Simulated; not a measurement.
**PBE against PBEsol: BN, N → I**

The parent structure is BN in the zinc blende structure (space group F-43m, No. 216; a = 3.6247 Å).

(Cell as relaxed with PBE.)

Levels (PAW): PBE (420 eV, no spin-orbit coupling); PBEsol (420 eV, without spin-orbit coupling).

Each level relaxes its own structure.

```csv
base,PBE,PBEsol
volume per atom,5.95 Å³,5.86 Å³
lattice parameter a,3.625 Å,3.606 Å
band gap,4.46 eV,4.30 eV
```

Perturbation: full substitution N → I; the structure is relaxed again.

```tsv
quantity	PBE	PBEsol
band gap	0.41 eV	zero
lattice parameter a	6.364 Å	6.172 Å
```

They disagree on the band gap; PBE's lattice parameter a lies 0.1911 Å above PBEsol's (3.1 %). Neither level is exact; PBEsol is the comparison here, not a measurement.

Spin-orbit coupling, missing from the scalar runs, can matter with I. No phonon test of stability was made. As relaxed here, BI is a hypothetical phase, not in the database extracts checked. The final runs are not spin-polarised. A zero or small gap of BI can be the functional's error rather than a property of the material.
